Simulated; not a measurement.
**monolayer 1H WS2: the defect Sb_S**

These are PBE, PAW (plane waves to 420 eV) values and carry that method's errors. Set-up: 48-site cell; 3×3×1 Γ-centred k-points; start: the S site; no spin–orbit coupling.

Neighbours after relaxation, in Å: of the Sb atom: W 2.79, W 2.82, W 2.83.

```tsv
charge	moment (μB)	largest move off a lattice site (Å)
0†	fractional	0.56
```

† Not settled in this cell: the moment came out fractional (0.91 μB), so neither the spin state nor the small differences between the three Sb–W distances should be relied on. Only the neutral charge was run, so there is no charge-transition level.

This one state cost around 2.0 core-hours (rough).
